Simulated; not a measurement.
```
CELL_PARAMETERS angstrom
      3.65876     0.00000     0.00000
     -1.82938     3.16858     0.00000
      0.00000     0.00000    26.94197
ATOMIC_POSITIONS crystal
  Be 0.00000 0.00000 0.00000
  Se 0.00000 0.00000 0.08361
  Be 0.66667 0.33333 0.11148
  Se 0.66667 0.33333 0.19463
  Be 0.33333 0.66667 0.22240
  Se 0.33333 0.66667 0.30561
  Be 0.00000 0.00000 0.33338
  Se 0.00000 0.00000 0.41659
  Be 0.66667 0.33333 0.44436
  Se 0.66667 0.33333 0.52757
  Be 0.33333 0.66667 0.55533
  Se 0.33333 0.66667 0.63853
  Be 0.00000 0.00000 0.66647
  Se 0.00000 0.00000 0.75009
  Be 0.33333 0.66667 0.77795
  Se 0.33333 0.66667 0.86110
  Be 0.66667 0.33333 0.88886
  Se 0.66667 0.33333 0.97206
```

These are PBE (plane waves to 420 eV, PAW) values and carry that method's errors. Spin–orbit coupling is left out; PBE gaps are too small against experiment. Its k-point mesh 9×9×2, Fermi–Dirac width 0.01 eV.

Problem. Which polytype is this, and how does it compare with the cubic form?

Solution. BeSe 9H (hccccchcc), stacking ACBACBABC, hexagonality 22 %, space group P3m1 (a stacking that need not occur in nature); +1.1 meV/atom against 3C, layer spacing over a = 0.8182 (ideal 0.8165).
